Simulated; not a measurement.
Step 3 of the relaxation of O vacancy + O vacancy in corundum, charge +4: positions (Å) and forces (eV/Å). All values below come from PBE, PAW (plane waves to 420 eV). 2×2×2 Γ-centred k-points, no spin polarisation. The relaxation began from the geometry relaxed at the charge before, with small random moves.

```
118
Lattice="9.6175 0.0000 0.0000 -4.8088 8.3290 0.0000 0.0000 0.0000 13.1251" Properties=species:S:1:pos:R:3:forces:R:3 pbc="T T T"
Al    -0.1189    -0.1282     1.6008    0.3930    0.2340    0.2499
Al    -0.0491    -0.1487     4.9692    0.3541    0.2136   -0.2302
Al     0.0017    -0.0061     8.5216    0.0085    0.0431   -0.1471
Al    -0.0059    -0.0007    11.1700    0.0565   -0.0054    0.1451
Al    -0.0220     2.8103     0.2177    0.0721   -0.4052    0.5549
Al     0.0982     3.0066     4.2722    0.2054   -0.5710   -0.2208
Al    -0.0134     2.7933     6.8950    0.0401   -0.2188    0.0125
Al    -0.0119     2.7649    10.6773    0.1040    0.0078    0.0818
Al     2.5237     1.5878     2.3045   -0.3297   -0.2423    0.0693
Al     2.4432     1.3890     6.3496   -0.3397   -0.1006   -0.6182
Al     2.4046     1.3718     9.0136   -0.1071    0.1051   -0.0951
Al     2.4246     1.3873    12.7952   -0.2857   -0.2192    0.0293
O     -1.6684     2.8861     9.8459   -0.0295   -0.0262    0.0065
O     -0.7396     1.4913    12.0691    0.0561   -0.0735   -0.1939
O     -1.4183     2.7040     5.4005   -0.1330    0.3005    0.1198
O      0.7341     1.2683     9.8445   -0.0398   -0.0502    0.0148
O      0.7423     1.4422     5.3205   -0.0684   -0.3916   -0.5517
O     -0.7523     4.0382    12.0558   -0.0999    0.0549   -0.2025
O      1.6606     0.1117     7.6181   -0.0776   -0.0121    0.2000
O      0.8769     1.3413     1.2357   -0.3960   -0.0145    0.6408
O      1.4495     2.7582    12.0566    0.0193    0.1066   -0.1497
O      0.8120     4.0581     5.5389   -0.1513    0.3695    0.0963
O      3.0417     0.1203     1.1622    0.3752    0.0626   -0.1199
O      1.6619     2.6367     7.6302    0.1256    0.0662    0.2024
O      3.3307    -0.0056     9.8419    0.0503   -0.0131    0.0070
O      1.6652     2.8896     3.2858   -0.1079   -0.0331   -0.0341
O      3.8778     1.3759     7.6445    0.0110   -0.1301    0.0890
O      3.1030     2.7224     1.0321    0.3256    0.0833   -0.0946
Al    -2.4118     4.1601     1.8982    0.2504    0.0822    0.4764
Al    -2.4211     4.1046     4.6444   -0.0520   -0.6999   -0.2739
Al    -2.4010     4.1657     8.5235   -0.0831    0.0285   -0.2141
Al    -2.4072     4.1754    11.1669   -0.0191    0.0315    0.2345
Al    -2.3771     6.9089     0.1975   -0.2512    0.1435    0.5304
Al    -2.2223     6.6837     4.2801   -0.2123    0.6286   -0.2059
Al    -2.3739     6.9287     6.8895   -0.3885    0.0864    0.0054
Al    -2.4096     6.9424    10.6739   -0.0369   -0.0466    0.0363
Al     0.0215     5.5381     2.4100   -0.2692    0.0398   -0.0556
Al     0.0405     5.5662     6.3927   -0.0290   -0.1619   -0.2341
Al     0.0054     5.5510     9.0359   -0.0170   -0.0684    0.0737
Al    -0.0087     5.5512    12.8462   -0.0678   -0.1278    0.3076
O     -3.1351     5.4370     3.2940    0.1776    0.0611    0.1299
O     -4.0761     7.0533     9.8465   -0.0272    0.0501   -0.0157
O     -3.1524     5.6722    12.0397    0.1789   -0.0913   -0.2058
O     -3.8130     6.8821     5.4453    0.3527   -0.5426    0.2631
O     -0.9337     4.1420     3.2948    0.2686    0.1512    0.0569
O     -1.6669     5.4424     9.8505    0.0009   -0.0683    0.0179
O     -1.6331     5.5566     5.5367    0.2158    0.0452    0.0296
O     -3.1553     8.2154    12.0659   -0.1042   -0.0329   -0.2450
O     -0.7314     4.2725     7.6656   -0.0734    0.1667    0.2158
O     -1.4696     5.5396     1.1142   -0.0295    0.1101   -0.3383
O     -0.9344     6.9446    12.0388   -0.0834    0.1224   -0.0449
O     -1.7148     8.1845     5.4031    0.2580   -0.1695    0.0709
O      0.7343     4.2722     1.1076    0.0375    0.0809   -0.1073
O     -0.7247     6.8290     7.6643    0.1708    0.0185    0.0193
O      0.9261     4.1444     9.8480    0.0846    0.1042    0.0203
O     -0.7460     7.0493     3.2835    0.0204   -0.3309    0.0459
O      1.4846     5.5504     7.6789   -0.0864   -0.0741    0.0159
O      0.7094     6.8236     1.0955    0.1706   -0.0381   -0.1861
Al     4.7489    -0.0367     1.9054   -0.5225   -0.3855    0.3460
Al     4.8165    -0.0025     4.6513   -0.1777    0.1459   -0.3426
Al     4.8202     0.0025     8.5237    0.0330    0.0163   -0.2378
Al     4.8069    -0.0020    11.1643    0.0405   -0.0431    0.1859
Al     4.7855     2.8151     0.1654    0.0226   -0.0618    0.2936
Al     4.7853     2.7705     4.1514    0.0896    0.0341    0.0860
Al     4.8088     2.7669     6.8399    0.0010   -0.0084   -0.3040
Al     4.8051     2.7790    10.6473   -0.0261   -0.0027   -0.0373
Al     6.9088     1.4104     2.2691    0.4636    0.2656    0.3401
Al     7.1765     1.4021     6.3629    0.1869   -0.0973   -0.4387
Al     7.2184     1.3882     9.0127   -0.0326   -0.0512   -0.0142
Al     7.1776     1.4006    12.7867    0.3242   -0.1740    0.0091
O      4.0456     1.2586     3.2714   -0.0691    0.3321   -0.1269
O      3.1276     2.8759     9.8394    0.0320    0.1128   -0.0217
O      4.0616     1.5007    12.0174    0.1974    0.0338   -0.1719
O      3.3283     2.7791     5.4568    0.1350   -0.0678    0.1835
O      6.2722     0.0088     3.2680    0.0456    0.1869   -0.1249
O      5.5481     1.2769     9.8386   -0.0525   -0.0453    0.0057
O      5.5362     1.4998     5.4530    0.0334   -0.0103    0.2373
O      4.0631     4.0607    12.0089   -0.0674   -0.1313   -0.0087
O      6.4887     0.1137     7.6491   -0.1729    0.0748    0.2166
O      5.6277     1.3634     1.0188   -0.0697    0.1862   -0.0075
O      6.2745     2.7907    12.0292   -0.0976    0.0870   -0.0905
O      5.5454     4.0286     5.4609   -0.0528    0.1002    0.2403
O      7.8651     0.1406     1.1193   -0.8257   -0.0283   -0.3293
O      6.4834     2.6663     7.6471    0.1364    0.0015    0.0546
O      8.1470    -0.0028     9.8419    0.0406    0.0076    0.0176
O      6.4701     2.8792     3.2706   -0.2009   -0.2620   -0.0621
O      8.6956     1.3787     7.6271   -0.0143   -0.1296    0.1707
O      7.9507     2.6062     1.1634   -0.3104    0.0503   -0.0833
Al     2.4090     4.2296     1.9146   -0.2201    0.1901    0.2948
Al     2.4614     4.2152     4.6621    0.2804   -0.1189   -0.3550
Al     2.4085     4.1488     8.5196   -0.0472   -0.0933   -0.1905
Al     2.3894     4.1618    11.1664   -0.0865   -0.1099    0.1898
Al     2.3537     6.9170     0.1961   -0.1127    0.1085    0.1663
Al     2.3930     6.9707     4.1528   -0.2143    0.0168   -0.3097
Al     2.3897     6.9282     6.8666    0.1378    0.1170   -0.2384
Al     2.4065     6.9352    10.6673   -0.0578    0.0742    0.0138
Al     4.8298     5.5277     2.4148    0.2922    0.1189    0.2232
Al     4.8135     5.4997     6.3733    0.1887    0.0224   -0.3174
Al     4.8072     5.5518     9.0178    0.0707   -0.0135    0.0182
Al     4.7950     5.5358    12.8279    0.1726    0.1362    0.2059
O      1.6877     5.4538     3.2896    0.0121    0.0991    0.0213
O      0.7381     7.0570     9.8459   -0.0353    0.0128    0.0055
O      1.6532     5.6591    12.0265    0.1682   -0.0020   -0.0235
O      0.9379     6.9404     5.4687   -0.0795   -0.1325    0.1940
O      3.8751     4.1837     3.2814    0.0351    0.0065   -0.0682
O      3.1397     5.4346     9.8426   -0.0044    0.0245    0.0192
O      3.1804     5.7241     5.4490    0.0858   -0.0628    0.0773
O      1.6698     8.2104    12.0284   -0.1954   -0.0629   -0.1869
O      4.0733     4.2660     7.6568   -0.0737    0.0969    0.0653
O      3.3519     5.6008     1.1080    0.0079    0.1292    0.0299
O      3.8742     6.9552    12.0667    0.0254    0.0771   -0.0979
O      3.1004     8.2487     5.4325   -0.6466    0.1868    0.4840
O      5.5365     4.2766     1.0973   -0.1468   -0.1812   -0.2533
O      4.0837     6.8331     7.6257    0.0584    0.1047    0.1031
O      5.7441     4.1685     9.8430    0.0116   -0.0367   -0.0477
O      4.1957     7.2702     3.2835    0.6338    1.1793   -0.0173
O      6.2835     5.5566     7.6572   -0.0425   -0.2117    0.2067
O      5.5912     6.8000     1.1364    0.3045   -0.4512   -0.4833
```

The cell's energy here lies 0.61 eV above the relaxed end, reached after 9 steps.
